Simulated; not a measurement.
The parent structure is CdSiP2 in the chalcopyrite structure (space group I-42d, No. 122; a = 5.7239 Å, c = 10.5825 Å). Axes: x, y, z lie along a, b, c of the conventional cell.

(Cell as relaxed with PBE.)

Levels (PAW): PBE (420 eV, no SOC); PBEsol (420 eV, spin-orbit coupling left out).

Each level relaxes its own structure.

| base | PBE | PBEsol |
|---|---|---|
| volume per atom | 21.67 Å³ | 20.91 Å³ |
| lattice parameter a | 572.4 pm | 564.4 pm |
| band gap | 1.42 eV | 1.24 eV |

Now apply this change: biaxial strain +0.81 %, plane normal [001], relaxed out of plane (Cartesian); in-plane vectors clamped, the third vector and the atoms free.

```json
[
 {"quantity": "band gap", "PBE": "1.35 eV", "PBEsol": "1.16 eV"},
 {"quantity": "gap character", "PBE": "direct at Γ", "PBEsol": "direct at Γ"},
 {"quantity": "shortest interatomic distance", "PBE": "227.6 pm", "PBEsol": "225.8 pm"}
]
```

PBE's band gap lies 0.19 eV above PBEsol's; PBE's shortest interatomic distance lies 1.8 pm above PBEsol's (0.8 %); the two agree on the gap character. Neither level is exact; PBEsol is the comparison here, not a measurement.

Semilocal Kohn–Sham gaps tend to fall short of experiment. Stability against distortions was not tested.
